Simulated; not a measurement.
Short convergence ladders for ZnBiF6 (R3, 8 atoms in the cell)

```
CELL_PARAMETERS angstrom
      2.76096     1.59404     4.76470
     -2.76096     1.59404     4.76470
      0.00000    -3.18808     4.76470
ATOMIC_POSITIONS crystal
  Zn 0.50350 0.50350 0.50350
  Bi 0.00000 0.00000 0.00000
  F  0.64137 0.83732 0.26069
  F  0.35863 0.16268 0.73931
  F  0.26069 0.64137 0.83732
  F  0.73931 0.35863 0.16268
  F  0.83732 0.26069 0.64137
  F  0.16268 0.73931 0.35863
```

Base method: LDA (PW92), default PAW files made with PBE (plane waves).

Base settings: basis.ecutwfc = 420 eV; kpoints.mp_grid.grid = 4 4 4; hamiltonian.xc = lda; hamiltonian.pseudopotentials = {kind: paw} (the program's default PAW files); scf.occupations.method = fermi_dirac; scf.occupations.width = 0.1 eV.

The count of work is k-points × plane waves × bands × iterations; it is no time. Core times come from one kind of shared machine, to one figure; runs under 30 s give none.

**The cutoff for other potential files**

Level: DFT, LDA (PW92), plane waves, harder PAW files (source: dft) made with PBE.

In this ladder: hamiltonian.pseudopotentials = {kind: paw, source: dft}.

The second cell is the first with its lattice scaled by 0.98.

The mesh stays at the base's, so the ladder's end is converged at best in this setting alone.

The first pressure column holds the program's estimate of the finite-basis (Pulay) stress, which hides part of the cutoff error; the other is without it.

Only quantities that move along the ladder and can be compared are tabulated.

| basis.ecutwfc | free energy less the last step's (meV/atom) | energy of the compressed cell less the first (meV/atom) | pressure (GPa) | pressure without the Pulay estimate (GPa) | largest difference of a force vector from the last step's (eV/Å) | count of work / last |
|---|---|---|---|---|---|---|
| 470 eV | 2591.90 | -3.91 | -1.75 | -102.57 | 0.183 | 0.10 |
| 580 eV | 654.95 | 1.03 | -2.73 | -35.82 | 0.021 | 0.14 |
| 735 eV | 77.81 | 2.33 | -2.55 | -8.30 | 0.010 | 0.21 |
| 890 eV | 6.19 | 2.17 | -2.54 | -3.21 | 0.001 | 0.28 |
| 1050 eV | 0.37 | 2.17 | -2.53 | -2.57 | 0.000 | 0.35 |
| 1260 eV | 0.19 | 2.16 | -2.54 | -2.54 | 0.000 | 0.46 |
| 1575 eV | 0.12 | 2.16 | -2.54 | -2.54 | 0.000 | 0.65 |
| 2100 eV | 0.00 | 2.16 | -2.54 | -2.54 | 0.000 | 1.0 |

Coarsest basis.ecutwfc that holds the forces within 0.005 eV/Å of the last step, with all finer ones: 890 eV, at 0.28 of the last step's count of work; the step before is off by 0.010 eV/Å.

Coarsest basis.ecutwfc that holds the pressure without the Pulay estimate within 0.5 GPa of the last step, with all finer ones: 1050 eV, at 0.35 of the last step's count of work; the step before is off by 0.67 GPa.

Coarsest basis.ecutwfc that holds the energy of the compressed cell less the first within 0.5 meV/atom of the last step, with all finer ones: 735 eV, at 0.21 of the last step's count of work; the step before is off by 1.1 meV/atom.

The energy difference between the two cells stays within 1 meV/atom of the last step's from 735 eV on, the total only from 1050 eV on: much of the error is common to both cells and cancels.

At the lowest cutoff the pressure without the Pulay estimate lies 100 GPa under the last step's, the usual sign of Pulay stress in an incomplete plane-wave basis.

**The density cutoff**

The mesh stays at the base's, so the ladder's end is converged at best in this setting alone.

Only quantities that move along the ladder and can be compared are tabulated.

```tsv
basis.ecutrho_ratio	free energy less the last step's (meV/atom)	pressure (GPa)	largest difference of a force vector from the last step's (eV/Å)
2	-4.42	-1.92	0.012
3	0.15	-2.58	0.000
4	0.00	-2.56	0.000
5	0.00	-2.56	0.000
6	0.00	-2.56	0.000
8	0.00	-2.56	0.000
10	0.00	-2.56	0.000
12	0.00	-2.56	0.000
16	0.00	-2.56	0.000
```

Coarsest basis.ecutrho_ratio that holds the forces within 0.01 eV/Å of the last step, with all finer ones: 3; the step before is off by 0.012 eV/Å.

Coarsest basis.ecutrho_ratio that holds the free energy within 2 meV/atom of the last step, with all finer ones: 3; the step before is off by 4.4 meV/atom.

Coarsest basis.ecutrho_ratio that holds the pressure within 0.5 GPa of the last step, with all finer ones: 3; the step before is off by 0.64 GPa.

**The relaxed cell against the cutoff**

On ZnBiF₆ (R-3, 8 atoms in the cell): atoms on their sites.

In this ladder: relax = cell and atoms.

The mesh stays at the base's, so the ladder's end is converged at best in this setting alone.

Only quantities that move along the ladder and can be compared are tabulated.

| basis.ecutwfc | relaxed volume (Å³/atom) | relaxation steps | core time / last (rough) |
|---|---|---|---|
| 210 eV | 14.879 | 82 | 0.9 |
| 355 eV | 13.688 | 69 | 1 |
| 420 eV | 13.778 | 20 | 0.8 |
| 505 eV | 13.739 | 11 | 0.4 |
| 630 eV | 13.719 | 11 | 0.7 |
| 840 eV | 13.778 | 13 | 1 |

Coarsest basis.ecutwfc that holds the relaxed volume within 0.069 Å³/atom: not settled: the last two steps still differ by 0.059 Å³/atom, over half the tolerance, so the ladder does not show it.

At the lowest cutoff the cell relaxes to a volume 8.0 % larger than at the highest. The program relaxes on a stress corrected for the finite basis.

On the base run: the starting cell comes from a database of computed structures (which also holds hypothetical and non-ambient phases and stackings), without a prior relaxation at this level. Its lattice was rescaled by up to half a per cent. One atom was moved a little off its site on purpose.

Left out of this page: 2 runs of the series failed or unconverged.

Keys are those of the program.
